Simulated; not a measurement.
# O on the 1x1 (110) surface of bcc Mo, one in a 2x2 cell, started at the site 'bridge Mo-Mo (span 3.2 Å)'

Method: PBE (plane waves to 420 eV, PAW).

Set-up: 17 atoms, 6.5 Å thick at the start under the adsorbate (thin: gaps and levels are the slab's own); mesh 6x6x1; 0.1 eV smearing; dipole correction on; 8 atoms held, the rest relaxed; start symmetry kept, larger cells not searched; no spin, no spin-orbit, no U, no dispersion correction. At the end it is bonded to 4 Mo. In PBE this state lies 0.12 eV over the lowest of the starts that converged ('hollow Mo-Mo-Mo').

```
Property                                                                                                                   Value
--------------------------------------------------------------------------------------  ----------------------------------------
adsorption energy against ½ O2(g)                                                                                       -4.06 eV
work function of the top face                                                                                            4.64 eV
change of the work function                                                                                             0.047 eV
change of the step from the bottom to the top vacuum level, against the clean slab                                      0.099 eV
energy released by relaxation                                                                                            1.11 eV
height of the binding atom over the mean of the host atoms within 0.3 Å of the top one                                   1.179 Å
nearest host atoms of the binding atom                                                  Mo at 1.98 Å, Mo at 1.98 Å, Mo at 2.64 Å
largest move of a host atom                                                                                               0.10 Å
cost                                                                                                     roughly 11 core-minutes
```

A negative adsorption energy means that the adsorbate is more stable on the surface than in its reference.
